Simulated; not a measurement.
This concerns the surface energy of the Pd(111) slab, the mean of its two faces. Reaction: 9 Pd (fcc) → cell A.

Cell A: a slab of Pd (fcc, Fm-3m) cut along (111), 9 atoms, hexagonal cell of 2.79 Å (6.7 Å²), symmetry P-3m1, 18.2 Å thick under 16 Å of vacuum, in-plane vectors held at the crystal's; planes from bottom to top: Pd × 9; all atoms within 0.5 Å of the crystal's sites, so no reconstruction; spin state with PBE: run without spin, k-point mesh 19×19×1.
```
Pd
1.0
    2.79000     0.00000     0.00000
    1.39500     2.41621     0.00000
    0.00000     0.00000    34.22423
Pd
9
Cartesian
  1.39500   0.80540   8.00646
  2.79000   1.61081  10.28733
  1.39500   2.41621  12.55694
  1.39500   0.80540  14.83401
  2.79000   1.61081  17.11212
  1.39500   2.41621  19.39022
  1.39500   0.80540  21.66730
  2.79000   1.61081  23.93691
  0.00000   0.00000  26.21777
```

Reference: Pd (fcc, Fm-3m), 1 atom in the cell, a perfect crystal on lattice vectors that match the other cells', k-point mesh 19×19×20 on the run's own vectors.

Plane-wave PAW calculations with the program, its default PAW set, cutoff 420 eV, 500 eV for r2SCAN. The structures are at rest with PBE, within the held lattices; other levels are single points on them. Neutral cells; Fermi-Dirac smearing of at most 0.10 eV in the solids, energies taken to zero width. The lattices are those relaxed with PBE, so at other levels the solids can be strained, which adds to the spread. A dispersion term (D3(BJ), or D4 for r2SCAN) was computed beside these levels and is taken off wherever the name lacks it. No zero-point or thermal terms. The structures are the rest points that the relaxations reached, not proven lowest. No correction for cell size.

Q: Predict the value from PBE.

A: 1.34 J/m², for 9 Pd (fcc) → cell A.

Q: What do the other levels give, and how wide is the spread?

A: 
```csv
Method,value (J/m²),less PBE
PBE+D3(BJ),2.10,0.76
r2SCAN+D4,1.76,0.42
```

The levels span 0.76 J/m², from PBE (1.34) to PBE+D3(BJ) (2.10).
